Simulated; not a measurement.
Band offset of AlP/GaP (110) on AlP by the potential line-up, from a (110) superlattice of 11 layers of AlP and 7 of GaP (both in the zinc blende type), in-plane lattice that of AlP; the cell holds Al11P18Ga7. Offsets are the edge of GaP less that of AlP.

Values marked by level come from PBE (plane waves to 420 eV, PAW); HSE06 (plane waves to 420 eV, PAW). Geometries and values that name no level are of the first. Scalar-relativistic, without spin–orbit coupling; PBE gaps are too small against experiment. Its k-point mesh 6×5×1, Fermi–Dirac width 0.01 eV. HSE06 ran on meshes of its own (5×4×5); its edges and gaps are taken over the mesh and over extra points off it, mostly where PBE has its edges.

| quantity (eV) | AlP | GaP |
|---|---|---|
| valence edge over the bulk's mean potential (HSE06) | 2.187 | 2.925 |
| conduction edge over the same (HSE06) | 4.504 | 5.251 |

In the superlattice the mean electrostatic potential energy in GaP lies -0.211 eV against that in AlP (PBE).

Work out the offsets and the type of alignment.

Valence: 2.925 − (2.187) + (-0.211) = +0.53 eV. Conduction: 5.251 − (4.504) + (-0.211) = +0.54 eV. The junction is type II (staggered).
